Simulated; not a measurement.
```yaml
crystal:
  lattice:
    - [3.19008, 0.00000, 0.00000]
    - [0.00000, 3.19008, 0.00000]
    - [0.00000, 0.00000, 26.33842]
  atoms:
    - { symbol: Sc, position: [0.00000, 0.00000, 0.00218] }
    - { symbol: N, position: [0.50000, 0.50000, 0.00095] }
    - { symbol: Sc, position: [0.50000, 0.50000, 0.08737] }
    - { symbol: N, position: [0.00000, 0.00000, 0.08740] }
    - { symbol: Sc, position: [0.00000, 0.00000, 0.17290] }
    - { symbol: N, position: [0.50000, 0.50000, 0.17279] }
    - { symbol: Sc, position: [0.50000, 0.50000, 0.25836] }
    - { symbol: N, position: [0.00000, 0.00000, 0.25847] }
    - { symbol: Sc, position: [0.00000, 0.00000, 0.34389] }
    - { symbol: N, position: [0.50000, 0.50000, 0.34386] }
    - { symbol: Sc, position: [0.50000, 0.50000, 0.42909] }
    - { symbol: N, position: [0.00000, 0.00000, 0.43031] }
    - { symbol: Ti, position: [0.00000, 0.00000, 0.51296] }
    - { symbol: C, position: [0.50000, 0.50000, 0.51422] }
    - { symbol: Ti, position: [0.50000, 0.50000, 0.59441] }
    - { symbol: C, position: [0.00000, 0.00000, 0.59415] }
    - { symbol: Ti, position: [0.00000, 0.00000, 0.67509] }
    - { symbol: C, position: [0.50000, 0.50000, 0.67526] }
    - { symbol: Ti, position: [0.50000, 0.50000, 0.75618] }
    - { symbol: C, position: [0.00000, 0.00000, 0.75600] }
    - { symbol: Ti, position: [0.00000, 0.00000, 0.83685] }
    - { symbol: C, position: [0.50000, 0.50000, 0.83712] }
    - { symbol: Ti, position: [0.50000, 0.50000, 0.91831] }
    - { symbol: C, position: [0.00000, 0.00000, 0.91705] }
```

These are PBE (plane waves to 420 eV, PAW) values and carry that method's errors. Scalar-relativistic, without spin–orbit coupling; the runs are not spin-polarised. Its k-point mesh 12×12×2, Fermi–Dirac width 0.05 eV.

Question: This cell holds two materials in layers. Name them.

Answer: A (001) superlattice of 6 layers of ScN and 6 of TiC (both in the rock salt type), in-plane lattice that of ScN; the cell holds Sc6N6Ti6C6.
